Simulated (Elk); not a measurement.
Several settings converged on PbTe (I4mm, 2 atoms in the cell)

```
CELL_PARAMETERS angstrom
      0.00000     3.22031     3.22031
      3.22031     0.00000     3.22031
      3.22031     3.22031     0.00000
ATOMIC_POSITIONS crystal
  Te 0.50776 0.50776 0.49224
  Pb 0.00000 0.00000 0.00000
```

Base method: PBE, all-electron FP-LAPW, Elk's shipped species files, default APW+lo basis (Elk).

Base settings: xctype = 20; rgkmax = 7; stype = 3; swidth = 0.00183747 Ha; ngridk = 3 3 3.

**The density cutoff**

The mesh stays at the base's, so the ladder's end is converged at best in this setting alone.

Only quantities that move along the ladder and can be compared are tabulated.

```csv
gmaxvr,free energy less the last step's (meV/atom)
4.5 1/bohr,-19.38
5.2 1/bohr,-19.38
5.8 1/bohr,-2.26
6.4 1/bohr,-1.27
7.3 1/bohr,-0.10
8.2 1/bohr,-0.04
9 1/bohr,-0.05
10.4 1/bohr,0.00
```

Coarsest gmaxvr that holds the free energy within 0.5 meV/atom of the last step, with all finer ones: 7.3 1/bohr; the step before is off by 1.3 meV/atom.

The rows at 4.5 1/bohr and 5.2 1/bohr are in effect one setting: Elk raises gmaxvr to at least twice the plane-wave cutoff gkmax (2.59 1/bohr here), so the lower value is never really used. Their agreement says nothing about convergence, and both lie about 19 meV/atom from the last step.

**The setting lmaxapw**

The mesh stays at the base's, so the ladder's end is converged at best in this setting alone.

Only quantities that move along the ladder and can be compared are tabulated.

| lmaxapw | free energy less the last step's (meV/atom) |
|---|---|
| 6 | -10.16 |
| 7 | -3.39 |
| 9 | -0.17 |
| 10 | -0.07 |
| 12 | 0.00 |
| 14 | 0.00 |

Coarsest lmaxapw that holds the free energy within 2 meV/atom of the last step, with all finer ones: 9; the step before is off by 3.4 meV/atom.

**The setting lmaxo**

The mesh stays at the base's, so the ladder's end is converged at best in this setting alone.

Only quantities that move along the ladder and can be compared are tabulated.

| lmaxo | free energy less the last step's (meV/atom) |
|---|---|
| 3 | 25.70 |
| 4 | 5.96 |
| 5 | 0.50 |
| 7 | 0.53 |
| 8 | 0.00 |

Coarsest lmaxo that holds the free energy within 2 meV/atom of the last step, with all finer ones: 5; the step before is off by 6.0 meV/atom.

On the base run: the starting cell has typed, rounded lattice constants, without a prior relaxation at this level. Its lattice was rescaled by up to half a per cent. One atom was moved a little off its site on purpose. Values depend on the basis (sphere radii, cutoffs, local orbitals), which need not be converged.

Left out of this page: 1 run of the series outside the window shown, repeating another row's setting, or not comparable.
